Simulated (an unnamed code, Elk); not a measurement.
An unnamed-code input for a self-consistent single point of TcRu (P-6m2, 2 atoms in the cell) (DFT, PBEsol, plane waves, PAW files):

Unnamed-code input:
```yaml
# TcRu
crystal:
  lattice:
    - [2.72109900, 0.00000000, 0.00000000]
    - [-1.36055000, 2.35654100, 0.00000000]
    - [0.00000000, 0.00000000, 4.30693800]
  atoms:
    - { symbol: Tc, position: [0.00000000, 0.00000000, 0.00000000] }
    - { symbol: Ru, position: [0.33333300, 0.66666700, 0.50000000] }
basis:
  ecutwfc: 500.0 eV
kpoints:
  mp_grid: { grid: [11, 11, 6] }
hamiltonian:
  xc: pbesol
  pseudopotentials: { paw: { folder: ./paw }, kind: paw }
scf:
  occupations: { method: gaussian, width: 0.136 eV }
output:
  forces: true
  eigenvalues: true
  stress: true
```

Problem. Write the same calculation as an input for Elk.

Solution. One input that does it (others would too):

```
tasks
  0

xctype
  22

rgkmax
  7.0

stype
  0

swidth
  0.00499791

avec
    5.1421320205    0.0000004370    0.0000000000
   -2.5710663887    4.4532167409    0.0000000000
    0.0000000000    0.0000000000    8.1389332557

sppath
  './'

atoms
  2   : nspecies
  'Tc.in'   : spfname
  1   : natoms; atposl, bfcmt below
  0.0000000000  0.0000000000  0.0000000000    0.0 0.0 0.0
  'Ru.in'   : spfname
  1   : natoms; atposl, bfcmt below
  0.3333333333  0.6666666667  0.5000000000    0.0 0.0 0.0

ngridk
  11 11 6
```

Basis, cutoffs, solver keys and any potentials are the target program's own. This input uses DFT, PBEsol, all-electron FP-LAPW, Elk's shipped species files, default APW+lo basis.

The starting cell comes from a database of computed structures (which also holds hypothetical and non-ambient phases and stackings), without a prior relaxation at this level. Its lattice was rescaled by a random factor within 2.5 % of one. For this run, on top of that: lattice scaled by 0.98.
